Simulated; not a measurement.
cubic perovskite KNbO3, (001) cell (KNbO3 held in this type, which need not be the stable form; untilted and non-polar, as the cell's symmetry holds it, where a distortion can lie lower), on its own PBE lattice.

```xyz
5
Lattice="4.0264 0.0000 0.0000 0.0000 4.0264 0.0000 0.0000 0.0000 4.0264" Properties=species:S:1:pos:R:3 pbc="T T T"
K      0.0000     0.0000     0.0000
O      2.0132     2.0132     0.0000
Nb     2.0132     2.0132     2.0132
O      2.0132     0.0000     2.0132
O      0.0000     2.0132     2.0132
```

Values marked by level come from PBE (plane waves to 420 eV, PAW); PBE with spin-orbit coupling (plane waves to 420 eV, PAW); HSE06 (plane waves to 420 eV, PAW). Geometries and values that name no level are of the first. Values not marked SOC have no spin–orbit coupling; the runs are not spin-polarised; PBE gaps are too small against experiment. Its k-point mesh 8×8×8, Fermi–Dirac width 0.01 eV. HSE06 ran on meshes of its own (5×5×5); its edges and gaps are taken over the mesh and over extra points off it, mostly where PBE has its edges.

All levels ran on one geometry.

| level | mesh | gap (eV) | valence edge over the mean potential (eV) | conduction edge (eV) |
|---|---|---|---|---|
| PBE | 8×8×8 | 1.53 | 3.97 | 5.50 |
| HSE06 | 5×5×5 | ? | ? | ? |
| PBE+SOC | 8×8×8 | 1.49 | 3.97 | 5.46 |

### Question
Complete the blanks.

### Answer

- HSE06, gap (eV): 2.76
- HSE06, valence edge over the mean potential (eV): 2.91
- HSE06, conduction edge (eV): 5.67
